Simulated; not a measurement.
A structure of (SrTiO3)8/(SrZrO3)1 cubic perovskite (001) superlattice on SrTiO3 (SrZrO3 held in this type, which need not be the stable form; untilted and non-polar, as the cell's symmetry holds it, where a distortion can lie lower) off equilibrium:

```yaml
crystal:
  lattice:
    - [3.93647, 0.00000, 0.00000]
    - [0.00000, 3.93647, 0.00000]
    - [0.00000, 0.00000, 35.81892]
  atoms:
    - { symbol: Sr, position: [0.00000, 0.00000, 0.00000] }
    - { symbol: O, position: [0.50000, 0.50000, 0.00000] }
    - { symbol: Ti, position: [0.50000, 0.50000, 0.05495] }
    - { symbol: O, position: [0.50000, 0.00000, 0.05495] }
    - { symbol: O, position: [0.00000, 0.50000, 0.05495] }
    - { symbol: Sr, position: [0.00000, 0.00000, 0.10990] }
    - { symbol: O, position: [0.50000, 0.50000, 0.10990] }
    - { symbol: Ti, position: [0.50000, 0.50000, 0.16485] }
    - { symbol: O, position: [0.50000, 0.00000, 0.16485] }
    - { symbol: O, position: [0.00000, 0.50000, 0.16485] }
    - { symbol: Sr, position: [0.00000, 0.00000, 0.21980] }
    - { symbol: O, position: [0.50000, 0.50000, 0.21980] }
    - { symbol: Ti, position: [0.50000, 0.50000, 0.27475] }
    - { symbol: O, position: [0.50000, 0.00000, 0.27475] }
    - { symbol: O, position: [0.00000, 0.50000, 0.27475] }
    - { symbol: Sr, position: [0.00000, 0.00000, 0.32970] }
    - { symbol: O, position: [0.50000, 0.50000, 0.32970] }
    - { symbol: Ti, position: [0.50000, 0.50000, 0.38465] }
    - { symbol: O, position: [0.50000, 0.00000, 0.38465] }
    - { symbol: O, position: [0.00000, 0.50000, 0.38465] }
    - { symbol: Sr, position: [0.00000, 0.00000, 0.43960] }
    - { symbol: O, position: [0.50000, 0.50000, 0.43960] }
    - { symbol: Ti, position: [0.50000, 0.50000, 0.49455] }
    - { symbol: O, position: [0.50000, 0.00000, 0.49455] }
    - { symbol: O, position: [0.00000, 0.50000, 0.49455] }
    - { symbol: Sr, position: [0.00000, 0.00000, 0.54950] }
    - { symbol: O, position: [0.50000, 0.50000, 0.54950] }
    - { symbol: Ti, position: [0.50000, 0.50000, 0.60445] }
    - { symbol: O, position: [0.50000, 0.00000, 0.60445] }
    - { symbol: O, position: [0.00000, 0.50000, 0.60445] }
    - { symbol: Sr, position: [0.00000, 0.00000, 0.65940] }
    - { symbol: O, position: [0.50000, 0.50000, 0.65940] }
    - { symbol: Ti, position: [0.50000, 0.50000, 0.71435] }
    - { symbol: O, position: [0.50000, 0.00000, 0.71435] }
    - { symbol: O, position: [0.00000, 0.50000, 0.71435] }
    - { symbol: Sr, position: [0.00000, 0.00000, 0.76930] }
    - { symbol: O, position: [0.50000, 0.50000, 0.76930] }
    - { symbol: Ti, position: [0.50000, 0.50000, 0.82424] }
    - { symbol: O, position: [0.50000, 0.00000, 0.82424] }
    - { symbol: O, position: [0.00000, 0.50000, 0.82424] }
    - { symbol: Sr, position: [0.00000, 0.00000, 0.87919] }
    - { symbol: O, position: [0.50000, 0.50000, 0.87919] }
    - { symbol: Zr, position: [0.50000, 0.50000, 0.93960] }
    - { symbol: O, position: [0.50000, 0.00000, 0.93960] }
    - { symbol: O, position: [0.00000, 0.50000, 0.93960] }
```

Level of theory: PBE (plane waves to 420 eV, PAW). Spin–orbit coupling is left out; the runs are not spin-polarised. Its k-point mesh 6×6×1, Fermi–Dirac width 0.01 eV.

Q: What forces act on the atoms (eV/Å, in the order given), and what is the pressure?

A: 
```
atom     Fx     Fy      Fz
----  -----  -----  ------
Sr1   0.000  0.000   0.187
O2    0.000  0.000  -0.111
Ti3   0.000  0.000  -0.161
O4    0.000  0.000  -0.020
O5    0.000  0.000  -0.020
Sr6   0.000  0.000   0.024
O7    0.000  0.000   0.033
Ti8   0.000  0.000  -0.002
O9    0.000  0.000  -0.002
O10   0.000  0.000  -0.002
Sr11  0.000  0.000   0.001
O12   0.000  0.000   0.002
Ti13  0.000  0.000   0.000
O14   0.000  0.000   0.000
O15   0.000  0.000   0.000
Sr16  0.000  0.000   0.000
O17   0.000  0.000   0.000
Ti18  0.000  0.000   0.000
O19   0.000  0.000   0.000
O20   0.000  0.000   0.000
Sr21  0.000  0.000   0.000
O22   0.000  0.000   0.000
Ti23  0.000  0.000   0.000
O24   0.000  0.000   0.000
O25   0.000  0.000   0.000
Sr26  0.000  0.000   0.000
O27   0.000  0.000   0.000
Ti28  0.000  0.000   0.000
O29   0.000  0.000   0.000
O30   0.000  0.000   0.000
Sr31  0.000  0.000  -0.001
O32   0.000  0.000  -0.002
Ti33  0.000  0.000   0.002
O34   0.000  0.000   0.002
O35   0.000  0.000   0.002
Sr36  0.000  0.000  -0.024
O37   0.000  0.000  -0.033
Ti38  0.000  0.000   0.161
O39   0.000  0.000   0.020
O40   0.000  0.000   0.020
Sr41  0.000  0.000  -0.187
O42   0.000  0.000   0.111
Zr43  0.000  0.000   0.000
O44   0.000  0.000   0.000
O45   0.000  0.000   0.000
```

Pressure: 2.09 GPa.
